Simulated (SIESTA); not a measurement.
# Worked example: self-consistent single point of NiSi₂ (P1, 3 atoms in the cell) in SIESTA

Method: GGA PBE, numerical atomic orbitals DZP, PseudoDojo PBE standard norm-conserving potentials (rewritten from UPF to PSML) (SIESTA 5.4.2).

Input:

```
# files in the folder: Si.psml Ni.psml (PseudoDojo PBE standard)
SystemName  NiSi2
SystemLabel NiSi2

NumberOfAtoms                3
NumberOfSpecies              2
%block ChemicalSpeciesLabel
  1 14 Si
  2 28 Ni
%endblock ChemicalSpeciesLabel
LatticeConstant              3.825448 Ang
%block LatticeVectors
     0.000000000    0.707106723    0.707106723
     0.707106723    0.000000000    0.707106723
     0.707106723    0.707106723    0.000000000
%endblock LatticeVectors
AtomicCoordinatesFormat      Bohr
%block AtomicCoordinatesAndAtomicSpecies
     2.594432653    2.584224569    2.673050740  1
     7.861808699    7.682316143    7.523505563  1
    -0.232823017   -0.043122379    0.026862032  2
%endblock AtomicCoordinatesAndAtomicSpecies

XC.functional                GGA
XC.authors                   PBE
PAO.BasisSize                DZP
PAO.EnergyShift              0.005 Ry
MeshCutoff                   300 Ry
%block kgrid.MonkhorstPack
    7   0   0  0.0
    0   7   0  0.0
    0   0   7  0.0
%endblock kgrid.MonkhorstPack
OccupationFunction           MP
OccupationMPOrder            0
ElectronicTemperature        100.0 meV

MaxSCFIterations             150
SCF.Mixer.Method             Pulay
SCF.Mixer.Weight             0.25
SCF.Mixer.History            8
SCF.DM.Tolerance             1.0E-04
Diag.ParallelOverK           true
WriteForces                  true
Charge.Mulliken              end
```

Output (repeated stretches shortened):

```
reinit: Reading from file input.fdf

reinit: System Name: NiSi2
reinit: System Label: NiSi2

coor:   Atomic-coordinates input format  =     Cartesian coordinates
coor:                                            (in Bohr units)

siesta: Atomic coordinates (Bohr) and species
siesta:      2.59443   2.58422   2.67305  1        1
siesta:      7.86181   7.68232   7.52351  1        2
siesta:     -0.23282  -0.04312   0.02686  2        3

siesta: System type = bulk

initatomlists: Number of atoms, orbitals, and projectors:      3    45    54

siesta: ******************** Simulation parameters ****************************
redata: Spin configuration                          = none
redata: Time-Reversal Symmetry                      = T
redata: Number of Atomic Species                    =        2
redata: Mesh Cutoff                                 =   300.0000 Ry
redata: Net charge of the system                    =     0.0000 |e|
redata: Min. number of SCF Iter                     =        0
redata: Max. number of SCF Iter                     =      150
redata: SCF convergence failure will abort job
redata: SCF mix quantity                            = Hamiltonian
redata: Mix DM or H after convergence               =   F
redata: Recompute H after scf cycle                 =   F
redata: Mix DM in first SCF step                    =   T
redata: No kicks to SCF
redata: DM Mixing Weight for Kicks                  =     0.5000
redata: Require Harris convergence for SCF          =   F
redata: Harris energy tolerance for SCF             =     0.000100 eV
redata: Require DM convergence for SCF              =   T
redata: DM tolerance for SCF                        =     0.000100
redata: Require EDM convergence for SCF             =   F
redata: EDM tolerance for SCF                       =     0.001000 eV
redata: Require H convergence for SCF               =   T
   [... lines left out ...]
diag: Used triangular part                          = Lower
diag: Absolute tolerance                            =  0.100E-15
diag: Orthogonalization factor                      =  0.100E-05
diag: Memory factor                                 =  1.0000

superc: Internal auxiliary supercell:     7 x     7 x     7  =     343
superc: Number of atoms, orbitals, and projectors:   1029  15435  18522

                        Single-point calculation

superc: Internal auxiliary supercell:     7 x     7 x     7  =     343
superc: Number of atoms, orbitals, and projectors:   1029  15435  18522

outcell: Unit cell vectors (Ang):
        0.000000    2.705000    2.705000
        2.705000    0.000000    2.705000
        2.705000    2.705000    0.000000

outcell: Cell vector modules (Ang)   :    3.825448    3.825448    3.825448
outcell: Cell angles (23,13,12) (deg):     60.0000     60.0000     60.0000
outcell: Cell volume (Ang**3)        :     39.5851
new_DM -- step:     1
Initializing Density Matrix...

Attempting to read DM from file... Failed...
DM filled with atomic data:

InitMesh: MESH = 36 x 36 x 36 = 46656
InitMesh: Mesh cutoff (required, used) =   300.000   367.142 Ry

stepf: Methfessel-Paxton step function
       Using Hermite-Gauss polynomials of order  0
        iscf     Eharris(eV)        E_KS(eV)     FreeEng(eV)     dDmax    Ef(eV) dHmax(eV)
   scf:    1    -4743.478642    -4783.710024    -4783.713952  1.435321 -3.291358 24.455183
   scf:    2    -4767.519769    -4790.347355    -4790.350254  0.404364 -5.276510 16.424905
   scf:    3    -4798.059708    -4795.775916    -4795.780261  0.174762 -4.667408  2.646293
   scf:    4    -4789.860823    -4794.176329    -4794.181060  0.094588 -4.021359  9.170763
   scf:    5    -4795.599900    -4795.937579    -4795.942234  0.085734 -4.614720  1.470929
   scf:    6    -4796.003793    -4795.979827    -4795.984680  0.007591 -4.558977  0.479784
   scf:    7    -4795.985955    -4795.984870    -4795.989782  0.003529 -4.532647  0.021380
   scf:    8    -4795.984856    -4795.984875    -4795.989789  0.000405 -4.530570  0.014368
   scf:    9    -4795.984882    -4795.984879    -4795.989792  0.000089 -4.530853  0.008044
   scf:   10    -4795.984882    -4795.984880    -4795.989793  0.000035 -4.531153  0.002725
   scf:   11    -4795.984881    -4795.984881    -4795.989793  0.000026 -4.531345  0.000694
SCF Convergence by DM+H criterion
max |DM_out - DM_in|         :     0.0000261134
max |H_out - H_in|      (eV) :     0.0006940509
SCF cycle converged after 11 iterations

Using DM_out to compute the final energy and forces

siesta: E_KS(eV) =            -4795.9849

siesta: E_KS - E_eggbox =     -4795.9849

siesta: Atomic forces (eV/Ang):
     1   -0.502549   -0.060679   -0.623986
     2   -1.416664    0.222113    0.890243
     3    1.922919   -0.160118   -0.271117
   Tot    0.003706    0.001316   -0.004860
   Max    1.922919
   Res    0.900072    sqrt( Sum f_i^2 / 3N )
   Max    1.922919    constrained

Stress tensor Voigt[x,y,z,yz,xz,xy] (kbar):      -42.99      -62.01      -73.14      -27.95       12.34       36.46
(Free)E + p*V (eV/cell)    -4794.5226
Target enthalpy (eV/cell)    -4795.9898

siesta: Program's energy decomposition (eV):
siesta: Ebs     =      -806.062065
siesta: Eions   =      6175.529617
siesta: Ena     =       473.067049
siesta: Ekin    =      2237.461977
siesta: Enl     =      -689.725867
siesta: Eso     =         0.000000
siesta: Edftu   =         0.000000
siesta: DEna    =        28.553471
siesta: DUscf   =         0.730076
siesta: DUext   =         0.000000
siesta: Ex      =      -629.023055
siesta: Ec      =       -41.518917
siesta: Exc     =      -670.541971
siesta: Eharris =     -4795.984881
siesta: Etot    =     -4795.984881
siesta: FreeEng =     -4795.989793

siesta: Atomic forces (eV/Ang):
siesta:      1   -0.502549   -0.060679   -0.623986
siesta:      2   -1.416664    0.222113    0.890243
siesta:      3    1.922919   -0.160118   -0.271117
siesta: ----------------------------------------
siesta:    Tot    0.003706    0.001316   -0.004860

siesta: Stress tensor (static) (eV/Ang**3):
siesta:    -0.026834    0.022758    0.007701
siesta:     0.022758   -0.038706   -0.017445
siesta:     0.007701   -0.017445   -0.045651

siesta: Cell volume =         39.585105 Ang**3

siesta: Pressure (static):
siesta:                Solid            Molecule  Units
siesta:           0.00040368          0.00070995  Ry/Bohr**3
siesta:           0.03706395          0.06518445  eV/Ang**3
siesta:          59.38299113        104.43699692  kBar

mulliken: Atomic and Orbital Populations:

Species: Si
Atom  Qatom  Qorb
               3s      3s      3py     3pz     3px     3py     3pz     3px
               3Pdxy   3Pdyz   3Pdz2   3Pdxz   3Pdx2-y2
   1  4.198   1.171   0.163   0.314   0.305   0.317   0.386   0.392   0.382
              0.127   0.128   0.193   0.128   0.192
   2  4.216   1.177   0.161   0.328   0.318   0.325   0.379   0.384   0.367
              0.128   0.129   0.195   0.130   0.193

Species: Ni
Atom  Qatom  Qorb
               3s      4s      4s      3py     3pz     3px     4py     4pz
               4px     3dxy    3dyz    3dz2    3dxz    3dx2-y2 3dxy    3dyz
               3dz2    3dxz    3dx2-y2
   3 17.586   1.941  -0.573   0.326   2.005   2.005   2.005   0.435   0.440
              0.437   1.795   1.788   1.987   1.797   1.985  -0.136  -0.133

             -0.192  -0.137  -0.190

mulliken: Qtot =       26.000

Mulliken Atomic Populations:
Atom #   charge [q] valence [e]  Species
     1    -0.198196    4.198196  Si
     2    -0.215535    4.215535  Si
     3     0.413731   17.586269  Ni
 Total     0.000000
```

The run converged in 11 iterations.

The starting cell has typed, rounded lattice constants, without a prior relaxation at this level. Its atoms were displaced at random from the sites of space group no. 225. Spin polarisation is off. Values carry the incompleteness of an atom-centred basis. With a pressure of about 6 GPa the cell is away from its equilibrium volume at this level. Forces in this geometry exceed 1 eV/Å.

Cost on one core of a shared machine: roughly 60 s.
